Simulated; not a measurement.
**LiH: point defects**

The reference is a 16-atom supercell of LiH in the rock salt structure (space group Fm-3m, No. 225) at its relaxed geometry.

```xyz
16
Lattice="0.0000 4.0054 4.0054 4.0054 0.0000 4.0054 4.0054 4.0054 0.0000" Properties=species:S:1:pos:R:3 pbc="T T T"
H      0.0000     0.0000     0.0000
H      2.0027     2.0027     0.0000
H      2.0027     0.0000     2.0027
H      4.0054     2.0027     2.0027
H      0.0000     2.0027     2.0027
H      2.0027     4.0054     2.0027
H      2.0027     2.0027     4.0054
H      4.0054     4.0054     4.0054
Li     2.0027     2.0027     2.0027
Li     4.0054     4.0054     2.0027
Li     4.0054     2.0027     4.0054
Li     6.0081     4.0054     4.0054
Li     2.0027     4.0054     4.0054
Li     4.0054     6.0081     4.0054
Li     4.0054     4.0054     6.0081
Li     6.0081     6.0081     6.0081
```

One neutral defect a cell, atoms relaxed at fixed cell.

All numbers come from r2SCAN, no SOC.

```csv
variant,largest displacement of a host atom from its site in the perfect cell,pressure
perfect supercell,–,0.0 GPa
"Li vacancy, symmetric start",0.11 Å,-0.5 GPa
"H vacancy, symmetric start",0.03 Å,0.8 GPa
"H on a Li site (antisite), symmetric start",0.03 Å,-2.6 GPa
H interstitial (started 1.57 Å from the nearest host atom),0.10 Å,[?]
Li interstitial (started 1.42 Å from the nearest host atom),[?],6.6 GPa
```

What belongs in the blanks?


- H interstitial (started 1.57 Å from the nearest host atom), pressure: 2.2 GPa
- Li interstitial (started 1.42 Å from the nearest host atom), largest displacement of a host atom from its site in the perfect cell: 0.88 Å

The cell is small, so the values are those of an ordered compound at a high defect concentration; dilute-limit values will differ. A case with no gap was solved on a k-mesh chosen for an insulator, which is coarse for it. Defects with a symmetric start kept the site's symmetry and may sit on a saddle; the others started slightly shaken. Starting moments died away, wholly or in part, for H on a Li site (antisite) and Li interstitial (started 1.42 Å from the nearest host atom); another magnetic solution may exist.
